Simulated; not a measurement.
**InAgTe2, response to strain**

Consider InAgTe2 in the chalcopyrite structure (space group I-42d, No. 122).

```xyz
8
Lattice="-3.2160 3.2160 6.3829 3.2160 -3.2160 6.3829 3.2160 3.2160 -6.3829" Properties=species:S:1:pos:R:3 pbc="T T T"
In     0.0000     0.0000     6.3829
In     3.2160     0.0000     3.1915
Te     1.5517     1.6080     1.5957
Te    -1.6080     1.6643     4.7872
Te     1.6643     1.6080     7.9787
Te     4.8240     1.5517    -1.5957
Ag     0.0000     0.0000     0.0000
Ag     0.0000     3.2160     3.1915
```

Cartesian axes are those of the cell as printed.

Strains are applied to the cell and any free atomic positions relax.

Level of theory: PBEsol (PAW, no SOC).

Notes on the quantities. pressure: mean of the normal stresses, compression positive.

| change | volume per atom | pressure |
|---|---|---|
| base | 33.01 Å³ | 0.0 GPa |
| uniaxial strain ε_xx = +1.50 % | 33.50 Å³ | -0.6 GPa |
| uniaxial strain ε_xx = +2.25 % | 33.75 Å³ | -0.9 GPa |
| uniaxial strain ε_xx = +3.00 % | 34.00 Å³ | ? |

Problem. What belongs in the blanks?

Solution. 
- uniaxial strain ε_xx = +3.00 %, pressure: -1.2 GPa

Whether these cells are dynamically stable was not tested. All final runs are without spin polarisation.
